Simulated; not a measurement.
The program is run on AgTe₄Au (P2/c, 12 atoms in the cell), and the run fails. The aim is a self-consistent single point with DFT, PBEsol, plane waves, default PAW files made with PBE.

Cell that was meant: a = 8.8636 Å, b = 4.4780 Å, c = 10.1778 Å, α = 90.00°, β = 124.44°, γ = 90.00°.

Part of the input:

Input:
```yaml
    - { symbol: Te, position: [0.808900, 0.595500, 0.045500] }
    - { symbol: Te, position: [0.191100, 0.595500, 0.454500] }
basis:
  ecutwfc: 40
kpoints:
  mp_grid: { grid: [2, 3, 2], shift: [0.5, 0.5, 0.5] }
hamiltonian:
```

The program printed (abridged):

```
SCF iter   1: F=—  HF=-90815.965477 eV  |F-HF|=—  |Δ(HF+E_count)|=         —  Δρ=1.56e0  dr2=8.64e3  ethr=1.77e-3  ⟨swp⟩=1.0  Hψ=763  notcnv=0
all-band conjugate gradients solve this SCF's bands
preconditioner: auto → LDOS
SCF iter   2: F=—  HF=-84327.377223 eV  |F-HF|=—  |Δ(HF+E_count)|=    6.49e3  S|Δr|=    0.00e0  Δρ=1.53e-1  dr2=1.37e2  ethr=1.77e-3  ⟨swp⟩=8.5  Hψ=2993  notcnv=0  defer=49
   [... lines left out ...]
SCF iter  11: F=—  HF=-84253.931266 eV  |F-HF|=—  |Δ(HF+E_count)|=   2.26e-5  S|Δr|=    0.00e0  Δρ=2.00e-5  dr2=3.25e-6  ethr=1.46e-8  ⟨swp⟩=2.0  Hψ=585  notcnv=0  defer=49
SCF iter  12: F=—  HF=-84253.931265 eV  |F-HF|=—  |Δ(HF+E_count)|=   1.13e-6  S|Δr|=    0.00e0  Δρ=4.60e-6  dr2=1.07e-7  ethr=1.59e-9  ⟨swp⟩=2.2  Hψ=608  notcnv=0  defer=49
SCF iter  13: F=-84253.931265 eV  HF=-84253.931265 eV  |F-HF|=8.86e-9  |Δ(HF+E_count)|=   3.74e-8  S|Δr|=    0.00e0  Δρ=1.40e-6  dr2=1.20e-8  ethr=4.90e-11  ⟨swp⟩=14.2  Hψ=2150  notcnv=0
Error: refused after 13 iterations: one_centre_occupation = 2.23e0 (threshold 2.00e0); read on the Te atom at site 11 (counted from 0), in its partial waves of l = 0. The loop had accepted its state. The figure is how many electrons the atom's PAW partial-wave expansion lays in one spin orbital inside its sphere. Of a state that the partial waves describe, at an atom whose sphere does not reach far into another's, it is at most what a level can hold: about one, and more with the corrected tetrahedra; the threshold leaves room over one. Most likely the run has filled a ghost state, a level that the dataset's projectors bind and the atom lacks (a dataset that is sound under one [...]
```

Q: What is wrong, and how is it fixed?

A: The fault is this: a cutoff meant in Ry typed as a bare number, read as eV. A bare number is read in the key's own unit, and eV, Ry (13.6 eV) and Ha (27.2 eV) lie far apart, so the setting ends up far from the one that was meant. To fix it, convert the value to the unit that the key expects, or set a sufficient cutoff directly in eV. The 420 eV below is such a cutoff, not 40 Ry converted. The run ended without a result after 13 iterations.

The sound input it was made from differs as follows (other fixes are possible):
```diff
-  ecutwfc: 40
+  ecutwfc: 420.0
```

With that input, the run converged in 8 iterations: free energy E − TS (on the zero of these files) -96271.5475 eV; pressure -0.55 GPa; largest force (vector length) 0.319 eV/Å (DFT, PBEsol, plane waves, default PAW files made with PBE).

On the sound input: the starting cell comes from a database of published, mostly measured structures (it also holds non-ambient and calculated ones), without a prior relaxation at this level. Spin-orbit coupling is off. The program's pressure includes its estimate of the finite-basis (Pulay) stress. A gap is left out here, as mesh or smearing make it unsure.
